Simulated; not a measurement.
## BaTe, pressure series

Take BaTe in the rock salt structure (space group Fm-3m, No. 225) as the base.

```
CELL_PARAMETERS angstrom
      0.00000     3.53236     3.53236
      3.53236     0.00000     3.53236
      3.53236     3.53236     0.00000
ATOMIC_POSITIONS crystal
  Ba 0.00000 0.00000 0.00000
  Te 0.50000 0.50000 0.50000
```

Cell and atoms are relaxed at each pressure.

The values are results of PBE, scalar-relativistic without spin-orbit coupling, not measurements.

| P (GPa) | V (Å³/atom) |
|---|---|
| -2.00 | 47.935 |
| -0.99 | 45.762 |
| 0.29 | 43.641 |
| 0.70 | 43.056 |
| 1.50 | 42.039 |
| 3.00 | 40.409 |
| 5.00 | 38.653 |
| 7.49 | 36.895 |
| 9.99 | 35.459 |

**Question.** Fit a third-order Birch–Murnaghan equation of state.

**Answer.** Least squares on P(V) = (3B₀/2)[(V₀/V)^(7/3) − (V₀/V)^(5/3)]·[1 + (3/4)(B₀′ − 4)((V₀/V)^(2/3) − 1)] gives V₀ = 44.07 Å³/atom, B₀ = 29 GPa and B₀′ = 4.3.

Between the base and pressure 3 GPa the gap moves from 1.66 eV to 1.47 eV, a mean slope of -61 meV/GPa.

Spin-orbit coupling, missing from the scalar runs, can matter with Te. Load acts through the strain it causes; cell and atoms are relaxed under it. Whether these cells are dynamically stable was not tested. Competing high-pressure phases were not computed.
